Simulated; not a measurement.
Start of a relaxation of wurtzite GaN, (10-10) cell, strained to AlN (held in plane at the lattice of AlN):

```yaml
crystal:
  lattice:
    - [3.13023, 0.00000, 0.00000]
    - [0.00000, 5.01815, 0.00000]
    - [0.00000, 0.00000, 5.71418]
  atoms:
    - { symbol: Ga, position: [0.00000, 0.00000, 0.00000] }
    - { symbol: N, position: [0.00000, 0.37600, 0.00000] }
    - { symbol: Ga, position: [0.50000, 0.50000, 0.16667] }
    - { symbol: N, position: [0.50000, 0.87600, 0.16667] }
    - { symbol: Ga, position: [0.50000, 0.00000, 0.50000] }
    - { symbol: N, position: [0.50000, 0.37600, 0.50000] }
    - { symbol: Ga, position: [0.00000, 0.50000, 0.66667] }
    - { symbol: N, position: [0.00000, 0.87600, 0.66667] }
```

Method: PBE (plane waves to 420 eV, PAW). Scalar-relativistic, without spin–orbit coupling. Its k-point mesh 10×6×6, Fermi–Dirac width 0.01 eV.

Held fixed: cell quantities a, b, angles; free forces relaxed under 0.01 eV/Å.

Question: What does it relax into, and how much energy is released?

Answer: The energy falls by 0.087 eV, and the end has space group Cmc2_1, which the start had and the run cannot lower.

```yaml
crystal:
  lattice:
    - [3.13023, 0.00000, 0.00000]
    - [0.00000, 5.01815, 0.00000]
    - [0.00000, 0.00000, 5.70205]
  atoms:
    - { symbol: Ga, position: [0.00000, 0.99566, 0.99856] }
    - { symbol: N, position: [0.00000, 0.38034, 0.99504] }
    - { symbol: Ga, position: [0.50000, 0.49566, 0.16811] }
    - { symbol: N, position: [0.50000, 0.88034, 0.17163] }
    - { symbol: Ga, position: [0.50000, 0.99566, 0.49856] }
    - { symbol: N, position: [0.50000, 0.38034, 0.49504] }
    - { symbol: Ga, position: [0.00000, 0.49566, 0.66811] }
    - { symbol: N, position: [0.00000, 0.88034, 0.67163] }
```
